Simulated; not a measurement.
The starting structures come from a database of crystals and need not be the phases stable at ambient conditions.

 Where the default PAW files enter, the runs use the earlier of the program's two default sets.

Here is the system:

```
CdTe
1.0
    4.63327     0.00000     0.00000
    0.00000     7.60243     0.00000
    2.31663     0.00000     4.01253
Cd Te
2 2
Direct
  0.33333   0.99964   0.33333
  0.66667   0.49964   0.66667
  0.33333   0.62536   0.33333
  0.66667   0.12536   0.66667
```

Space group of this cell: P6_3mc, wurtzite. The cell is taken as given.

The numbers are results of r2SCAN (plane waves, PAW), not measurements.

The current runs along the normal of the first two printed vectors; no spin-orbit coupling. Scaled by the factor s: all lengths (ions clamped). The meshes follow the cell: 8×4×8 and 8×4 across at s = 0.98, 8×4×8 and 8×4 across at s = 1.00, 8×4×8 and 6×4 across at s = 1.02.

```json
[
 {"s": "0.98", "mean pressure (GPa)": "2.7", "slowest mid-gap decay constant κ (1/Å)": "0.095"},
 {"s": "1.00", "mean pressure (GPa)": "0.0", "slowest mid-gap decay constant κ (1/Å)": "0.085"},
 {"s": "1.02", "mean pressure (GPa)": "-2.1", "slowest mid-gap decay constant κ (1/Å)": "?"}
]
```

Question: Take the slope of the slowest mid-gap decay constant κ against ln s from the two given rows, extrapolate to s = 1.02, and say what the run there gives.

Answer: Slope = (0.095 − 0.085) / ln 0.98 = -0.495 1/Å. The line gives 0.085 + (-0.495) × ln 1.02 = 0.075 1/Å. The run gives 0.074 1/Å, which agrees with the line within the rounding of the printed values.
